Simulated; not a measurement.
Starting structure for H2O on the (0001) surface of wurtzite GaN (2x2 with 3 H on 4 top atoms; a constructed slab, bottom: 3 H on 4 bottom sites), one in a cell of 36 Å², started at the site 'top H'.

Host crystal: wurtzite GaN, with a band gap (PBE, scalar-relativistic without spin-orbit coupling).

```yaml
crystal:
  lattice:
    - [6.43695, 0.00000, 0.00000]
    - [-3.21848, 5.57456, 0.00000]
    - [0.00000, 0.00000, 33.00000]
  atoms:
    - { symbol: N, position: [0.33363, 0.16637, 0.32521] }
    - { symbol: N, position: [0.83273, 0.16637, 0.32520] }
    - { symbol: N, position: [0.33363, 0.66727, 0.32520] }
    - { symbol: N, position: [0.83333, 0.66667, 0.32295] }
    - { symbol: Ga, position: [0.16665, 0.33335, 0.34415] }
    - { symbol: Ga, position: [0.67412, 0.34820, 0.34302] }
    - { symbol: Ga, position: [0.15180, 0.82588, 0.34302] }
    - { symbol: Ga, position: [0.67409, 0.82591, 0.34303] }
    - { symbol: N, position: [0.16667, 0.33333, 0.40304] }
    - { symbol: N, position: [0.66667, 0.33333, 0.40304] }
    - { symbol: N, position: [0.16667, 0.83333, 0.40304] }
    - { symbol: N, position: [0.66667, 0.83333, 0.40304] }
    - { symbol: Ga, position: [0.33333, 0.16667, 0.42262] }
    - { symbol: Ga, position: [0.83333, 0.16667, 0.42262] }
    - { symbol: Ga, position: [0.33333, 0.66667, 0.42262] }
    - { symbol: Ga, position: [0.83333, 0.66667, 0.42262] }
    - { symbol: N, position: [0.33312, 0.16688, 0.48213] }
    - { symbol: N, position: [0.83356, 0.16649, 0.48230] }
    - { symbol: N, position: [0.33351, 0.66644, 0.48230] }
    - { symbol: N, position: [0.83313, 0.66687, 0.48236] }
    - { symbol: Ga, position: [0.16689, 0.33311, 0.50215] }
    - { symbol: Ga, position: [0.66624, 0.33318, 0.50199] }
    - { symbol: Ga, position: [0.16682, 0.83376, 0.50199] }
    - { symbol: Ga, position: [0.66670, 0.83330, 0.50237] }
    - { symbol: N, position: [0.16712, 0.33288, 0.56158] }
    - { symbol: N, position: [0.66570, 0.33280, 0.56148] }
    - { symbol: N, position: [0.16720, 0.83430, 0.56148] }
    - { symbol: N, position: [0.66662, 0.83338, 0.56251] }
    - { symbol: Ga, position: [0.33338, 0.16662, 0.58276] }
    - { symbol: Ga, position: [0.83586, 0.17189, 0.58136] }
    - { symbol: Ga, position: [0.32811, 0.66414, 0.58136] }
    - { symbol: Ga, position: [0.83596, 0.66404, 0.58131] }
    - { symbol: N, position: [0.33336, 0.16664, 0.64136] }
    - { symbol: N, position: [0.83547, 0.17096, 0.64146] }
    - { symbol: N, position: [0.32904, 0.66453, 0.64146] }
    - { symbol: N, position: [0.83552, 0.66448, 0.64142] }
    - { symbol: Ga, position: [0.16912, 0.33088, 0.66457] }
    - { symbol: Ga, position: [0.66182, 0.33092, 0.66457] }
    - { symbol: Ga, position: [0.16908, 0.83818, 0.66457] }
    - { symbol: Ga, position: [0.66670, 0.83330, 0.64964] }
    - { symbol: H, position: [0.33203, 0.16797, 0.29412] }
    - { symbol: H, position: [0.83594, 0.16797, 0.29411] }
    - { symbol: H, position: [0.33203, 0.66406, 0.29411] }
    - { symbol: H, position: [0.16612, 0.33388, 0.71184] }
    - { symbol: H, position: [0.66790, 0.33411, 0.71184] }
    - { symbol: H, position: [0.16589, 0.83210, 0.71184] }
    - { symbol: O, position: [0.16612, 0.33388, 0.76882] }
    - { symbol: H, position: [0.32839, 0.47201, 0.77336] }
    - { symbol: H, position: [0.19026, 0.19576, 0.77336] }
```

All values below come from PBE with D3(BJ) dispersion (plane waves to 420 eV, PAW).

Model: 49-atom slab, 13.8 Å thick at the start with caps and adatoms under the adsorbate (thin: gaps and levels are the slab's own), 4x4x1 mesh, Fermi-Dirac 0.01 eV, dipole correction, 23 atoms held, the rest relaxed; no symmetry held; no spin, no spin-orbit, no U. Held atoms (counted from 1): 1, 2, 3, 4, 5, 6, 7, 8, 9, 10, 11, 12, 13, 14, 15, 16, 17, 18, 19, 20, 41, 42, 43.

Problem. Which atoms move most when this structure relaxes, how far, and what energy is gained?

Solution. the energy falls by 1.39 eV. At the end it is bonded to Ga. In D3-corrected PBE it is, or lies within 0.03 eV of, the lowest of the starts that converged. Moves over a fifth of the largest (Å, atoms counted from 1):

```csv
atom,Δx,Δy,Δz
H48,-3.50,-3.56,-1.77
O47,-1.93,-2.62,-1.74
H49,-2.42,-0.91,-1.65
```

Path of the relaxation:

```json
[
 {"step": "1", "E − E_final (eV)": "1.387"},
 {"step": "9", "E − E_final (eV)": "1.105"},
 {"step": "18", "E − E_final (eV)": "1.061"},
 {"step": "26", "E − E_final (eV)": "1.011"},
 {"step": "33", "E − E_final (eV)": "0.833"},
 {"step": "40", "E − E_final (eV)": "0.184"},
 {"step": "48", "E − E_final (eV)": "0.010"},
 {"step": "55", "E − E_final (eV)": "0.000"}
]
```
